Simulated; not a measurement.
Consider a 20-atom cell of Li(Nb,Sb)O3 started in the LiNbO3 type structure, site fractions Nb 0.750, Sb 0.250, short-range order -0.33 in the first shell of the mixed sites (0 is random, a negative value favours unlike neighbours), space group P1 at the end. Its start:

```
CELL_PARAMETERS angstrom
      2.60775    -4.51639     0.00082
      2.60876     1.50520     4.67492
     -5.21660    -3.01240     4.67505
ATOMIC_POSITIONS crystal
  Li 0.00044 0.43732 0.71887
  Li 0.49923 0.93483 0.21853
  Li 0.00139 0.44688 0.22454
  Li 0.49896 0.95317 0.72466
  Nb 0.99838 0.99927 0.99876
  Sb 0.50132 0.51847 0.51018
  Nb 0.99653 0.01717 0.49832
  Nb 0.50396 0.49843 0.00970
  O  0.70009 0.22436 0.58742
  O  0.19165 0.72251 0.08222
  O  0.18218 0.34560 0.45902
  O  0.67646 0.85167 0.95969
  O  0.12418 0.04051 0.76415
  O  0.62672 0.54973 0.26320
  O  0.80079 0.72404 0.58224
  O  0.30611 0.22203 0.08395
  O  0.31744 0.84128 0.45894
  O  0.82134 0.35022 0.96061
  O  0.87486 0.04580 0.26399
  O  0.37796 0.53991 0.76260
```

Methods: PBE (plane waves to 420 eV, PAW); PBE with spin-orbit coupling (plane waves to 420 eV, PAW); HSE06 (plane waves to 420 eV, PAW). Geometries and values that name no level are of the first. Values not marked SOC have no spin–orbit coupling; the runs are not spin-polarised. Its k-point mesh 4×4×3, Fermi–Dirac width 0.01 eV. HSE06 ran on meshes of its own (3×3×2); its edges and gaps are taken over the mesh and over extra points off it, mostly where PBE has its edges.

### Question
Predict the alloy's volume, bond lengths and gap.

### Answer
The volume per atom comes out as 10.83 Å³, the Li–O bonds is 2.170 Å on average, from 2.019 to 2.364 (23) and the Li–Nb distance between neighbouring cations (not a bond) is 3.214 Å on average, from 2.993 to 3.492 (21). The Nb–O bonds is 2.014 Å on average, from 1.866 to 2.164 (18). The O–Sb bonds comes out as 2.015 Å on average, from 1.979 to 2.049 (6). The check of the structure type comes out as not passed: over a tenth of the atoms count other neighbours than the ideal type within 1.2 times their shortest bond (scaled by covalent radii), so no mixing enthalpy is given and the PBE gap over the mesh and listed points off it is 2.75 eV. The HSE06 gap (3×3×2 mesh) is 4.24 eV and the PBE+SOC gap on the 4×4×3 mesh is 2.77 eV. PBE without SOC also gives 2.77 eV on that mesh alone, so spin-orbit coupling hardly changes the gap.
